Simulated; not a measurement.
## Response to strain in In2HgTe4

Base system: In₂HgTe₄ (space group I-4, No. 82).

```yaml
crystal:
  lattice:
    - [-3.11570, 3.11570, 6.20232]
    - [3.11570, -3.11570, 6.20232]
    - [3.11570, 3.11570, -6.20232]
  atoms:
    - { symbol: In, position: [0.75000, 0.25000, 0.50000] }
    - { symbol: Hg, position: [0.00000, 0.00000, 0.00000] }
    - { symbol: Te, position: [0.36145, 0.42101, 0.50297] }
    - { symbol: Te, position: [0.57899, 0.08196, 0.94044] }
    - { symbol: Te, position: [0.91804, 0.85848, 0.49703] }
    - { symbol: Te, position: [0.14152, 0.63855, 0.05956] }
    - { symbol: In, position: [0.50000, 0.50000, 0.00000] }
```

Cartesian axes are those of the cell as printed.

Strains are applied to the cell and any free atomic positions relax.

Calculations: PBEsol, no spin-orbit coupling.

Notes on the quantities. pressure: mean of the normal stresses, compression positive.

```json
[
 {"case": "base", "pressure": "0.00 GPa", "electron mass": "0.096 mₑ along c, 0.047 mₑ across (at Γ)", "band gap": "0.50 eV"},
 {"case": "uniaxial strain ε_zz = −2.25 %", "pressure": "0.65 GPa", "electron mass": "0.11 mₑ along z, 0.046 mₑ across (at Γ)", "band gap": "0.51 eV"},
 {"case": "uniaxial strain ε_zz = −1.50 %", "pressure": "0.42 GPa", "electron mass": "0.10 mₑ along z, 0.046 mₑ across (at Γ)", "band gap": "0.50 eV"},
 {"case": "uniaxial strain ε_zz = −0.75 %", "pressure": "0.20 GPa", "electron mass": "0.099 mₑ along z, 0.047 mₑ across (at Γ)", "band gap": "0.50 eV"}
]
```

Spin-orbit coupling, missing from the scalar runs, can matter with Hg and Te. Masses are band curvatures over ±0.01 Å⁻¹ around the edge. Stability against distortions was not tested.
